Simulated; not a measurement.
Abridged output:

```
Relaxation: its limit of steps is 50 (relax.max_steps)
Pseudopotential: Ir, paw, valence charge 17
Pseudopotential: O, paw, valence charge 6
Crystal: 6 atoms, lattice volume = 63.441 Å³
Basis set: ecut = 500 eV, 1599 PW (Γ), exchange–correlation on 144×144×96 points (64 copies of the dense FFT grid, shifted against one another)
Bands: 35, of which v1, the nominal top of the filled ones, is band 29 counted from 1 (28 counted from 0)
Symmetry: 2 space group operations
k-points: 908 of 1815
Functional: x = r2scan, c = r2scan; τ floored in thin density (d = 2e-4 eV/Å³)
SCF iter   1: F=—  HF=-26169.006866 eV  |F-HF|=—  |Δ(HF+E_count)|=         —  Δρ=9.43e-2  dr2=2.00e0  dr2_τ=4.96e-1  ethr=3.10e-3  ⟨swp⟩=6.0  Hψ=121502  notcnv=0  defer=4
SCF iter   2: F=—  HF=-26169.502573 eV  |F-HF|=—  |Δ(HF+E_count)|=   4.96e-1  Δρ=5.52e-2  dr2=6.36e-1  dr2_τ=5.64e-2  ethr=3.10e-3  ⟨swp⟩=2.0  Hψ=43145  notcnv=0  defer=685
SCF 1 converged in 12 iterations: F = -26169.675132 eV  dr2 = 1.18e-10
relax step   1: F+E_penalty+E_count = -26169.67513201 eV  Δ(F+E_penalty+E_count) = +0.000e0 eV  max|allowed force component| = 4.024e-1 eV/Å  Δτ_max = 0.0000 Å  (12 SCF iters, accepted)
Crystal: 6 atoms, lattice volume = 63.441 Å³
SCF iter   1: F=—  HF=-26169.680972 eV  |F-HF|=—  |Δ(HF+E_count)|=         —  Δρ=1.76e-3  dr2=5.46e-4  dr2_τ=1.18e-2  ethr=9.06e-7  ⟨swp⟩=2.0  Hψ=100659  notcnv=0  defer=898
SCF iter   2: F=—  HF=-26169.682675 eV  |F-HF|=—  |Δ(HF+E_count)|=   1.70e-3  Δρ=2.81e-4  dr2=1.74e-5  dr2_τ=8.01e-6  ethr=9.06e-7  ⟨swp⟩=2.0  Hψ=52760  notcnv=0  defer=898
SCF 2 converged in 7 iterations: F = -26169.682671 eV  dr2 = 2.30e-10
relax step   2: F+E_penalty+E_count = -26169.68267107 eV  Δ(F+E_penalty+E_count) = -7.539e-3 eV  max|allowed force component| = 1.591e-1 eV/Å  Δτ_max = 0.0122 Å  (7 SCF iters, accepted)
Crystal: 6 atoms, lattice volume = 63.441 Å³
SCF iter   1: F=—  HF=-26169.683278 eV  |F-HF|=—  |Δ(HF+E_count)|=         —  Δρ=1.19e-3  dr2=3.09e-4  dr2_τ=5.08e-3  ethr=4.06e-6  ⟨swp⟩=2.0  Hψ=69959  notcnv=0  defer=898
SCF iter   2: F=—  HF=-26169.684022 eV  |F-HF|=—  |Δ(HF+E_count)|=   7.44e-4  Δρ=1.85e-4  dr2=8.06e-6  dr2_τ=5.84e-6  ethr=5.33e-7  ⟨swp⟩=2.0  Hψ=57810  notcnv=0  defer=898
SCF 3 converged in 7 iterations: F = -26169.684022 eV  dr2 = 8.63e-11
relax step   3: F+E_penalty+E_count = -26169.68402241 eV  Δ(F+E_penalty+E_count) = -1.351e-3 eV  max|allowed force component| = 6.489e-3 eV/Å  Δτ_max = 0.0081 Å  (7 SCF iters, accepted)
Crystal: 6 atoms, lattice volume = 63.441 Å³
[...]
Free energy (F): -26169.684025 eV
Internal energy: -26169.660722 eV  (E = F + TS)
E sigma→0 (E₀):  -26169.672374 eV
Entropy (-TS):   -0.023303 eV (-3.884 meV/atom)
Fermi energy:    14.281265 eV
--- Forces (eV/Å), atoms counted from 1 ---
  atom   1  Ir     0.00000000     0.00000000     0.00000000
  atom   2  Ir     0.00000000     0.00000000     0.00000000
  atom   3  O     -0.00003874    -0.00007921    -0.00008216
  atom   4  O     -0.00044666    -0.00007988    -0.00000361
  atom   5  O      0.00044666     0.00007988     0.00000361
  atom   6  O      0.00003874     0.00007921     0.00008216
--- Stress (GPa, compression-positive) ---
        0.832886       4.265357      -1.808477
        4.265357       0.616277      -2.235931
       -1.808477      -2.235931       3.105126
  P = ⅓ Tr σ = 1.5181 GPa (15.181 kbar)
--- Relaxed structure (4 steps of the walk, 4 accepted, 0 SCFs on fresh bases) ---
  atoms:
    - { symbol: Ir, position: [-6.046874811786287e-21, -5.594312601924001e-23, 6.761706409421598e-23] }
    - { symbol: Ir, position: [0.5000000000000001, 0.5000000000000001, 0.5000000000000001] }
    - { symbol: O, position: [0.3080880494818401, 0.3087195284008147, 0.006387826348497897] }
    - { symbol: O, position: [0.8075410724060829, 0.19182873995568347, 0.4993752752702193] }
    - { symbol: O, position: [0.19245892759391706, 0.8081712600443167, 0.5006247247297808] }
    - { symbol: O, position: [0.6919119505181601, 0.6912804715991856, -0.006387826348497898] }
```

**Question.** What was computed, and what are the main results?

**Answer.** IrO2, 6 atoms in the cell, with plane-wave PAW DFT at the r2SCAN level (500 eV), without spin-orbit coupling, earlier PAW set. The last SCF converged to F = -26169.684025 eV, or -4361.6140 eV per atom, at a pressure of 1.52 GPa. The total energy compares only with runs of the same code, potentials and settings.

Without a gap, meshes like the base's 11×11×15 leave anisotropic stresses uncertain by several tenths of a GPa, and small strain energies with them. The cells carry an imposed strain or load. Stability against distortions was not tested. No Hubbard U is applied, and correlation can decide whether such a compound is a metal. The final runs are not spin-polarised. The cell was made from IrO₂ in the rutile structure (space group P4_2/mnm, No. 136) by this change: strain tensor (xx, yy, zz, yz, xz, xy) = (−0.10, +0.26, −0.50, +0.96, +0.78, −0.92) %.

Keys are those of the program.
